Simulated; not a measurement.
A user runs the unnamed code on MnO (Fm-3m, 4 atoms in the cell) and asks whether the run is sound. The aim is a self-consistent single point with DFT, revPBE, plane waves, PAW files made with PBE.

Cell that was meant: a = 5.4379 Å, b = 5.4379 Å, c = 5.4379 Å, α = 33.56°, β = 33.56°, γ = 33.56°.

Part of the input:

Unnamed-code input:
```yaml
    - [2.220000, 4.440000, 2.220000]
    - [2.220000, 2.220000, 4.440000]
  atoms:
    - { symbol: Mn, position_ang: [0.000000, 0.000000, 0.000000], spin: 5.0 }
    - { symbol: Mn, position_ang: [0.499997, 0.499997, 0.499997], spin: -5.0 }
    - { symbol: O, position_ang: [0.249999, 0.249999, 0.249999] }
    - { symbol: O, position_ang: [0.749996, 0.749996, 0.749996] }
basis:
  ecutwfc: 30.9 Ry
kpoints:
```

The program printed (abridged):

```
WARN dft: RAYON_NUM_THREADS=1 ignored (pool sized by the plan → 1); use --threads N
   [... lines left out ...]
Initial density: superposition of atomic densities (chi_scale 0.1, normalization cell, long waves kept (reshape's long-wave potential 0.23 eV rms))
Starting moments: Σ|m| = 10 μB on 2 of 4 sites
Starting magnetic order: compensated ferrimagnet; no operation exchanges its spin sublattices
Initial wavefunctions: pseudopotential atomic-orbital guess
Eigensolver: davidson
Functional: x = revpbe(κ = 1.245, μ = 0.2195149727645171), c = pbe(β = 0.06672455060314922)
SCF iter   1: F=—  HF=-6074.156026 eV  |F-HF|=—  |Δ(HF+E_count)|=         —  Δρ=5.89e-1 (↑5.44e-1 ↓5.89e-1)  dr2=2.14e2  dr2_m=4.60e1  M=0.173 μB ∫|m|=0.349 μB  β_m=0.30  ethr=3.10e-3  ⟨swp⟩=10.4  Hψ=15074  notcnv=0  defer=58
Mixer restart at iter 1: flushing history
all-band conjugate gradients solve this SCF's bands
preconditioner: auto → none
   [... lines left out ...]
SCF iter  15: F=—  HF=-6151.629077 eV  |F-HF|=—  |Δ(HF+E_count)|=  6.64e-10  Δρ=4.58e-7 (↑4.58e-7 ↓4.00e-7)  dr2=1.09e-10  dr2_m=3.18e-11  M=-0.000 μB ∫|m|=0.000 μB  β_m=0.73  ethr=3.15e-11  ⟨swp⟩=2.9  Hψ=3256  notcnv=0  defer=245
SCF iter  16: F=-6151.629077 eV  HF=-6151.629077 eV  |F-HF|=1.09e-11  |Δ(HF+E_count)|=  2.43e-10  Δρ=1.11e-7 (↑1.11e-7 ↓9.13e-8)  dr2=2.90e-12  dr2_m=2.77e-12  M=-0.000 μB ∫|m|=0.000 μB  ethr=1.00e-12  ⟨swp⟩=18.5  Hψ=14962  notcnv=0
SCF 1 converged in 16 iterations: F = -6151.629077 eV  dr2 = 2.90e-12
WARN: the starting moments were not kept: the SCF closed with an absolute magnetisation of 4.2e-6 μB, where they sum to 10 μB in size (2 sites) …
   [... lines left out ...]
Absolute magnetization: 0.0000 μB (∫|ρ↑−ρ↓|, with the PAW one-centre terms)
Free energy (F): -6151.629077 eV
Fermi energy:    12.747046 eV
   [... lines left out ...]
  atom   4  O   3199.87145087  3199.87145087  3199.87145087
--- Stress (GPa, compression-positive) ---
     9824.917868    9828.374724    9828.374724
     9828.374724    9824.917868    9828.374724
     9828.374724    9828.374724    9824.917868
  P = ⅓ Tr σ = 9824.9179 GPa (98249.179 kbar)
  The stress holds the Pulay correction. Without it, at fixed plane waves, as pw.x and ABINIT print it: P = 9702.9494 GPa
```

**Question.** Is anything amiss in this input, and did it matter?

**Answer.** The run is not sound. The fault is this: fractional positions typed under position_ang. The same three numbers mean different points as fractional and as Cartesian coordinates. To fix it, make label and numbers agree, by changing either. The run converged in 16 iterations without an error; against the sound input the free energy goes up by 698 eV/atom, the pressure goes from 3.81 to 9825 GPa and the largest force goes from 0.000 to 6429 eV/Å. The atoms are crowded into one corner of the cell with overlapping PAW spheres, so the faulty run's figures are a sign of the mistake, not physical values.

The sound input it was made from differs as follows (other fixes are possible):
```diff
-    - { symbol: Mn, position_ang: [0.000000, 0.000000, 0.000000], spin: 5.0 }
-    - { symbol: Mn, position_ang: [0.499997, 0.499997, 0.499997], spin: -5.0 }
-    - { symbol: O, position_ang: [0.249999, 0.249999, 0.249999] }
-    - { symbol: O, position_ang: [0.749996, 0.749996, 0.749996] }
+    - { symbol: Mn, position: [0.000000, 0.000000, 0.000000], spin: 5.0 }
+    - { symbol: Mn, position: [0.500000, 0.500000, 0.500000], spin: -5.0 }
+    - { symbol: O, position: [0.250000, 0.250000, 0.250000] }
+    - { symbol: O, position: [0.750000, 0.750000, 0.750000] }
```

With that input, the run converged in 9 iterations: free energy E − TS (on the zero of these files) -8942.0493 eV; pressure 3.81 GPa; size of the cell's spin moment 0.00 μB (DFT, revPBE, plane waves, PAW files made with PBE).

On the sound input: the starting cell has typed, rounded lattice constants, without a prior relaxation at this level. The magnetic order is the one reached from the typed start; others were not searched systematically. With a pressure of about 4 GPa the cell is away from its equilibrium volume at this level. The unnamed code's pressure includes its estimate of the finite-basis (Pulay) stress.
